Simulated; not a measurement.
Response to strain in Se

Base system: Se (space group P3_121, No. 152; a = 4.5294 Å, c = 5.0424 Å; made of chains). Axes: x lies along a and z along c of the hexagonal cell.

Strains are applied to the cell and any free atomic positions relax; under biaxial strain the out-of-plane vector relaxes too.

Computed with PBE (plane waves to 420 eV, PAW, no SOC), earlier PAW set.

Candidates:
(a) biaxial strain −3.27 %, plane normal [001], relaxed out of plane
(b) tensor shear ε_xz = −1.94 %
(c) biaxial strain −2.46 %, plane normal [001], relaxed out of plane
(d) uniaxial strain ε_xx = +0.59 %
(e) isotropic strain +0.66 %

Base values:

| Quantity | Result |
|---|---|
| Band gap | 1.04 eV |

**Question.** Order them by band gap, highest first.

**Answer.** (b) tensor shear ε_xz = −1.94 % (1.11 eV), (d) uniaxial strain ε_xx = +0.59 % (1.04 eV), (e) isotropic strain +0.66 % (1.01 eV), (c) biaxial strain −2.46 %, plane normal [001], relaxed out of plane (0.90 eV), (a) biaxial strain −3.27 %, plane normal [001], relaxed out of plane (0.85 eV)

Stability against distortions was not tested. No dispersion term is included, though the crystal is made of layers, chains or molecules, so its spacings can come out too wide.

The program is an electronic-structure code.
